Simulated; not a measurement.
We consider Zr3N4 (I-43d, No. 220), described by dielectric-dependent PBEsol hybrid (PAW).

Settings: plane-wave cutoff 460 eV, 4×4×4 k mesh, Fermi–Dirac smearing 0.01 eV, exact-exchange fraction 0.076 as found, scalar-relativistic PAW data made under PBE.

Cell (relaxed with PBEsol):

```yaml
crystal:
  lattice:
    - [-3.35137, 3.35137, 3.35137]
    - [3.35137, -3.35137, 3.35137]
    - [3.35137, 3.35137, -3.35137]
  atoms:
    - { symbol: Zr, position: [0.87500, 0.12500, 0.75000] }
    - { symbol: Zr, position: [0.62500, 0.37500, 0.25000] }
    - { symbol: Zr, position: [0.75000, 0.87500, 0.12500] }
    - { symbol: Zr, position: [0.25000, 0.62500, 0.37500] }
    - { symbol: Zr, position: [0.12500, 0.75000, 0.87500] }
    - { symbol: Zr, position: [0.37500, 0.25000, 0.62500] }
    - { symbol: N, position: [0.64170, 0.64170, 0.64170] }
    - { symbol: N, position: [0.35830, 0.50000, 0.00000] }
    - { symbol: N, position: [0.50000, 0.00000, 0.85830] }
    - { symbol: N, position: [0.00000, 0.35830, 0.50000] }
    - { symbol: N, position: [0.85830, 0.50000, 0.00000] }
    - { symbol: N, position: [0.14170, 0.14170, 0.14170] }
    - { symbol: N, position: [0.00000, 0.85830, 0.50000] }
    - { symbol: N, position: [0.50000, 0.00000, 0.35830] }
```

### Question
Give the computed band gap.

### Answer

* **band gap**: 1.20 eV (on the SCF k mesh)

Measured, for comparison: band gap 1.6 eV (temperature not stated, not corrected to a static lattice, N 1s X-ray absorption and emission; sample bears oxygen; as tabulated in Yablonskikh et al. (2013), doi:10.1002/pssa.201330338).

Note: cell and atoms aren't relaxed at this level (pressure -1.1 GPa).

Spin–orbit coupling is not included.

The program is a first-principles code.
